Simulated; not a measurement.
A periodic model of molten Si24O47Cl2: The frame is taken from the liquid, at a set temperature of 3500 K (mean kinetic temperature of the stretch 3475 K), run with the CHGNet potential and a short-range wall. Anions were pushed apart under 1.9 Å during the dynamics, to hinder bonds among them. The volume is set by the preparation, not predicted. It is a model cell: composition and starting density were chosen by hand, and all elements were melted together. The stretch lasted under a few ps.

```yaml
crystal:
  lattice:
    - [10.40744, 0.00000, 0.00000]
    - [0.00000, 10.40744, 0.00000]
    - [0.00000, 0.00000, 10.40744]
  atoms:
    - { symbol: Si, position: [0.24993, 0.23729, 0.85501] }
    - { symbol: Si, position: [0.49212, 0.83201, 0.56058] }
    - { symbol: Si, position: [0.77196, 0.67327, 0.36172] }
    - { symbol: Si, position: [0.83793, 0.91943, 0.65069] }
    - { symbol: Si, position: [0.41223, 0.85417, 0.92602] }
    - { symbol: Si, position: [0.13273, 0.11791, 0.11044] }
    - { symbol: Si, position: [0.99896, 0.41387, 0.83457] }
    - { symbol: Si, position: [0.54055, 0.54835, 0.55882] }
    - { symbol: Si, position: [0.39056, 0.47068, 0.95098] }
    - { symbol: Si, position: [0.96755, 0.65203, 0.59418] }
    - { symbol: Si, position: [0.09738, 0.34765, 0.28064] }
    - { symbol: Si, position: [0.21330, 0.80922, 0.15628] }
    - { symbol: Si, position: [0.64075, 0.52955, 0.79158] }
    - { symbol: Si, position: [0.85641, 0.20407, 0.20506] }
    - { symbol: Si, position: [0.73027, 0.31942, 0.96693] }
    - { symbol: Si, position: [0.67382, 0.07631, 0.44662] }
    - { symbol: Si, position: [0.15929, 0.55274, 0.98504] }
    - { symbol: Si, position: [0.20151, 0.80852, 0.49480] }
    - { symbol: Si, position: [0.36567, 0.46707, 0.25425] }
    - { symbol: Si, position: [0.76204, 0.94855, 0.19542] }
    - { symbol: Si, position: [0.70479, 0.79493, 0.90515] }
    - { symbol: Si, position: [0.33904, 0.97820, 0.72422] }
    - { symbol: Si, position: [0.54062, 0.35567, 0.41896] }
    - { symbol: Si, position: [0.65581, 0.50630, 0.21975] }
    - { symbol: O, position: [0.76687, 0.61471, 0.20325] }
    - { symbol: O, position: [0.21406, 0.16802, 0.00392] }
    - { symbol: O, position: [0.75459, 0.18766, 0.05970] }
    - { symbol: O, position: [0.56697, 0.69189, 0.64238] }
    - { symbol: O, position: [0.72257, 0.88761, 0.75030] }
    - { symbol: O, position: [0.24382, 0.82143, 0.30498] }
    - { symbol: O, position: [0.81262, 0.01220, 0.53217] }
    - { symbol: O, position: [0.68528, 0.39156, 0.33013] }
    - { symbol: O, position: [0.46089, 0.00656, 0.90923] }
    - { symbol: O, position: [0.52241, 0.52553, 0.89701] }
    - { symbol: O, position: [0.38057, 0.30677, 0.87270] }
    - { symbol: O, position: [0.53836, 0.77565, 0.93825] }
    - { symbol: O, position: [0.74678, 0.85053, 0.03903] }
    - { symbol: O, position: [0.60074, 0.92016, 0.45718] }
    - { symbol: O, position: [0.31231, 0.47417, 0.08499] }
    - { symbol: O, position: [0.89475, 0.61098, 0.47470] }
    - { symbol: O, position: [0.90337, 0.78840, 0.65202] }
    - { symbol: O, position: [0.97616, 0.10511, 0.17277] }
    - { symbol: O, position: [0.97008, 0.50853, 0.69634] }
    - { symbol: O, position: [0.61038, 0.22401, 0.49798] }
    - { symbol: O, position: [0.37565, 0.77594, 0.48182] }
    - { symbol: O, position: [0.62372, 0.97467, 0.16649] }
    - { symbol: O, position: [0.04131, 0.46894, 0.98198] }
    - { symbol: O, position: [0.21413, 0.46058, 0.30191] }
    - { symbol: O, position: [0.67022, 0.37139, 0.84158] }
    - { symbol: O, position: [0.12079, 0.67963, 0.11474] }
    - { symbol: O, position: [0.27401, 0.56101, 0.88888] }
    - { symbol: O, position: [0.29055, 0.85563, 0.80435] }
    - { symbol: O, position: [0.72292, 0.15415, 0.30732] }
    - { symbol: O, position: [0.69124, 0.40978, 0.09444] }
    - { symbol: O, position: [0.44750, 0.97731, 0.60962] }
    - { symbol: O, position: [0.09170, 0.70458, 0.52433] }
    - { symbol: O, position: [0.33871, 0.77435, 0.05232] }
    - { symbol: O, position: [0.49851, 0.56294, 0.23330] }
    - { symbol: O, position: [0.93691, 0.30736, 0.29227] }
    - { symbol: O, position: [0.42618, 0.47226, 0.47491] }
    - { symbol: O, position: [0.59749, 0.45906, 0.65409] }
    - { symbol: O, position: [0.26706, 0.12546, 0.74326] }
    - { symbol: O, position: [0.65065, 0.64829, 0.43629] }
    - { symbol: O, position: [0.14521, 0.37421, 0.79061] }
    - { symbol: O, position: [0.43482, 0.32181, 0.28869] }
    - { symbol: O, position: [0.82804, 0.82755, 0.32024] }
    - { symbol: O, position: [0.21734, 0.91895, 0.58789] }
    - { symbol: O, position: [0.87625, 0.34705, 0.89535] }
    - { symbol: O, position: [0.19842, 0.23532, 0.21083] }
    - { symbol: O, position: [0.73384, 0.65142, 0.85522] }
    - { symbol: O, position: [0.18908, 0.94927, 0.09691] }
    - { symbol: Cl, position: [0.15960, 0.30003, 0.48825] }
    - { symbol: Cl, position: [0.99915, 0.01906, 0.75505] }
```

These are PBE, scalar-relativistic without spin-orbit coupling (plane waves to 420 eV, PAW) values and carry that method's errors. Sampling: the zone centre alone; Fermi-Dirac width 0.1 eV; no spin polarisation.

Problem. What static pressure (without the ions' kinetic part) does the frame have on this sampling and cutoff?

Solution. -4.59 GPa

Problem. What forces act on the atoms?

Solution. 
```json
[
 {"atom": "Si1", "Fx": "-2.55", "Fy": "-1.86", "Fz": "-1.24"},
 {"atom": "Si2", "Fx": "2.73", "Fy": "2.34", "Fz": "-1.81"},
 {"atom": "Si3", "Fx": "7.00", "Fy": "2.94", "Fz": "-2.30"},
 {"atom": "Si4", "Fx": "0.18", "Fy": "3.36", "Fz": "3.40"},
 {"atom": "Si5", "Fx": "-2.96", "Fy": "2.35", "Fz": "2.32"},
 {"atom": "Si6", "Fx": "-0.75", "Fy": "-4.91", "Fz": "5.68"},
 {"atom": "Si7", "Fx": "-0.21", "Fy": "0.95", "Fz": "-2.64"},
 {"atom": "Si8", "Fx": "-0.98", "Fy": "9.83", "Fz": "-5.05"},
 {"atom": "Si9", "Fx": "0.28", "Fy": "-2.21", "Fz": "-4.24"},
 {"atom": "Si10", "Fx": "-0.49", "Fy": "-0.31", "Fz": "4.16"},
 {"atom": "Si11", "Fx": "3.63", "Fy": "-3.11", "Fz": "4.34"},
 {"atom": "Si12", "Fx": "1.77", "Fy": "-1.46", "Fz": "-2.45"},
 {"atom": "Si13", "Fx": "0.49", "Fy": "-1.25", "Fz": "4.46"},
 {"atom": "Si14", "Fx": "-3.82", "Fy": "-1.55", "Fz": "-0.73"},
 {"atom": "Si15", "Fx": "3.27", "Fy": "0.18", "Fz": "3.31"},
 {"atom": "Si16", "Fx": "0.57", "Fy": "-1.60", "Fz": "1.30"},
 {"atom": "Si17", "Fx": "2.81", "Fy": "6.52", "Fz": "6.37"},
 {"atom": "Si18", "Fx": "4.19", "Fy": "-0.90", "Fz": "-4.15"},
 {"atom": "Si19", "Fx": "0.62", "Fy": "-1.83", "Fz": "-1.78"},
 {"atom": "Si20", "Fx": "1.65", "Fy": "-6.02", "Fz": "-0.50"},
 {"atom": "Si21", "Fx": "-3.64", "Fy": "2.67", "Fz": "-1.77"},
 {"atom": "Si22", "Fx": "-2.35", "Fy": "2.87", "Fz": "-0.64"},
 {"atom": "Si23", "Fx": "1.12", "Fy": "-4.98", "Fz": "-4.11"},
 {"atom": "Si24", "Fx": "-0.80", "Fy": "-2.15", "Fz": "-2.16"},
 {"atom": "O25", "Fx": "-0.40", "Fy": "0.15", "Fz": "3.14"},
 {"atom": "O26", "Fx": "1.60", "Fy": "3.10", "Fz": "-8.25"},
 {"atom": "O27", "Fx": "2.07", "Fy": "1.18", "Fz": "0.77"},
 {"atom": "O28", "Fx": "-2.83", "Fy": "0.22", "Fz": "-0.83"},
 {"atom": "O29", "Fx": "-1.39", "Fy": "-0.32", "Fz": "2.99"},
 {"atom": "O30", "Fx": "-2.01", "Fy": "-0.49", "Fz": "3.25"},
 {"atom": "O31", "Fx": "-2.05", "Fy": "2.36", "Fz": "-1.90"},
 {"atom": "O32", "Fx": "-3.15", "Fy": "1.83", "Fz": "2.23"},
 {"atom": "O33", "Fx": "-1.95", "Fy": "-1.41", "Fz": "-1.60"},
 {"atom": "O34", "Fx": "-1.56", "Fy": "1.09", "Fz": "0.48"},
 {"atom": "O35", "Fx": "2.32", "Fy": "4.83", "Fz": "2.38"},
 {"atom": "O36", "Fx": "4.63", "Fy": "-1.38", "Fz": "-1.80"},
 {"atom": "O37", "Fx": "3.10", "Fy": "0.07", "Fz": "0.45"},
 {"atom": "O38", "Fx": "0.31", "Fy": "1.25", "Fz": "-0.04"},
 {"atom": "O39", "Fx": "0.60", "Fy": "-0.83", "Fz": "2.66"},
 {"atom": "O40", "Fx": "-4.96", "Fy": "-1.02", "Fz": "-5.61"},
 {"atom": "O41", "Fx": "2.62", "Fy": "-5.57", "Fz": "-1.16"},
 {"atom": "O42", "Fx": "0.82", "Fy": "-0.53", "Fz": "-1.49"},
 {"atom": "O43", "Fx": "-0.13", "Fy": "2.14", "Fz": "0.85"},
 {"atom": "O44", "Fx": "-1.75", "Fy": "0.08", "Fz": "-0.48"},
 {"atom": "O45", "Fx": "-1.47", "Fy": "-2.46", "Fz": "0.60"},
 {"atom": "O46", "Fx": "-3.68", "Fy": "1.60", "Fz": "1.13"},
 {"atom": "O47", "Fx": "-2.45", "Fy": "-0.70", "Fz": "0.26"},
 {"atom": "O48", "Fx": "-0.56", "Fy": "1.62", "Fz": "-1.00"},
 {"atom": "O49", "Fx": "-1.72", "Fy": "1.06", "Fz": "-2.23"},
 {"atom": "O50", "Fx": "0.60", "Fy": "-2.08", "Fz": "-2.58"},
 {"atom": "O51", "Fx": "0.61", "Fy": "0.74", "Fz": "-2.47"},
 {"atom": "O52", "Fx": "1.92", "Fy": "-1.46", "Fz": "1.79"},
 {"atom": "O53", "Fx": "3.18", "Fy": "-1.68", "Fz": "-0.16"},
 {"atom": "O54", "Fx": "-0.74", "Fy": "1.10", "Fz": "-0.56"},
 {"atom": "O55", "Fx": "0.28", "Fy": "-0.68", "Fz": "2.69"},
 {"atom": "O56", "Fx": "3.62", "Fy": "0.26", "Fz": "-0.53"},
 {"atom": "O57", "Fx": "-0.38", "Fy": "1.08", "Fz": "0.11"},
 {"atom": "O58", "Fx": "-0.07", "Fy": "-1.29", "Fz": "-0.22"},
 {"atom": "O59", "Fx": "1.46", "Fy": "2.20", "Fz": "-1.16"},
 {"atom": "O60", "Fx": "2.98", "Fy": "-0.15", "Fz": "1.09"},
 {"atom": "O61", "Fx": "2.65", "Fy": "-2.88", "Fz": "2.84"},
 {"atom": "O62", "Fx": "0.41", "Fy": "-0.31", "Fz": "0.72"},
 {"atom": "O63", "Fx": "-5.03", "Fy": "-2.71", "Fz": "2.38"},
 {"atom": "O64", "Fx": "0.67", "Fy": "-4.31", "Fz": "1.33"},
 {"atom": "O65", "Fx": "0.93", "Fy": "1.72", "Fz": "1.62"},
 {"atom": "O66", "Fx": "-1.30", "Fy": "0.45", "Fz": "-1.16"},
 {"atom": "O67", "Fx": "-0.63", "Fy": "2.69", "Fz": "1.76"},
 {"atom": "O68", "Fx": "0.84", "Fy": "-1.36", "Fz": "0.35"},
 {"atom": "O69", "Fx": "-3.81", "Fy": "0.19", "Fz": "0.41"},
 {"atom": "O70", "Fx": "0.02", "Fy": "-3.87", "Fz": "-1.85"},
 {"atom": "O71", "Fx": "-2.85", "Fy": "4.88", "Fz": "0.36"},
 {"atom": "Cl72", "Fx": "-1.49", "Fy": "-0.15", "Fz": "-0.98"},
 {"atom": "Cl73", "Fx": "-1.61", "Fy": "-0.10", "Fz": "-0.36"}
]
```
(forces in eV/Å)
